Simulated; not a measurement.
A stack in vacuum: 4 layers of WTe2, started at parallel, shifted by (1/3,2/3) (WTe2 trigonal-prismatic (1H), a metastable form; facing atoms over hollows or bridges).

The numbers are results of PBE+D3(BJ) (plane waves to 420 eV, PAW), not measurements. No spin–orbit coupling; with elements this heavy it can move edges by tenths of an eV. Its k-point mesh 9×9×1, Fermi–Dirac width 0.01 eV. A dipole correction is on.

**Question.** Predict its spacing and gap.

**Answer.** 
- gap between facing atomic planes: 3.25, 3.25, 3.25 Å
- step of the vacuum level across the stack (top less bottom): -0.24 eV
- PBE gap over the mesh and listed points off it: 0.88 eV, indirect (lowest direct gap 0.95 eV)
- valence and conduction edges under the vacuum level of the lower face: 4.62 and 3.74 eV
